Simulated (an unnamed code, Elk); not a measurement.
An Elk input for a self-consistent single point of AlInSb₂ (P-4m2, 4 atoms in the cell) (DFT, PBEsol, all-electron FP-LAPW, Elk's shipped species files, default APW+lo basis):

```
tasks
  0

xctype
  22

rmtscf
  0.94

swidth
  0.000734986

maxscl
  100

avec
    8.1865619130    0.0000000000    0.0000000000
    0.0000000000    8.1865619130    0.0000000000
    0.0000000000    0.0000000000   11.5341852866

atoms
  3
  'Al.in'
  1
  0.0000000000  0.0000000000  0.0000000000    0.0 0.0 0.0
  'In.in'
  1
  0.5000000000  0.5000000000  0.5000000000    0.0 0.0 0.0
  'Sb.in'
  2
  0.0000000000  0.5000000000  0.2333700000    0.0 0.0 0.0
  0.5000000000  0.0000000000  0.7666300000    0.0 0.0 0.0

ngridk
  4 4 3
```

**Question.** Translate this input to the unnamed code.

**Answer.** This is the input that was run; spellings and numerical settings could be chosen otherwise.

Unnamed-code input:
```yaml
crystal:
  lattice:
    - [4.332142, 0.000000, 0.000000]
    - [0.000000, 4.332142, 0.000000]
    - [0.000000, 0.000000, 6.103628]
  atoms:
    - { symbol: Al, position: [0.000000, 0.000000, 0.000000] }
    - { symbol: In, position: [0.500000, 0.500000, 0.500000] }
    - { symbol: Sb, position: [0.000000, 0.500000, 0.233370] }
    - { symbol: Sb, position: [0.500000, 0.000000, 0.766630] }
kpoints:
  mp_grid: { grid: [4, 4, 3] }
hamiltonian:
  xc: pbesol
  pseudopotentials: { paw: { folder: ./paw }, kind: paw }
scf:
  occupations: { method: fermi_dirac, width: 0.02 }
output:
  forces: true
  eigenvalues: true
  stress: true
```

Basis, cutoffs, solver keys and any potentials are the target program's own. This input uses DFT, PBEsol, plane waves, PAW files made with PBE.

The starting cell comes from a database of computed structures (which also holds hypothetical and non-ambient phases and stackings), without a prior relaxation at this level. Its lattice was rescaled by a random factor within 2.5 % of one. For this run, on top of that: lattice scaled by 0.98.
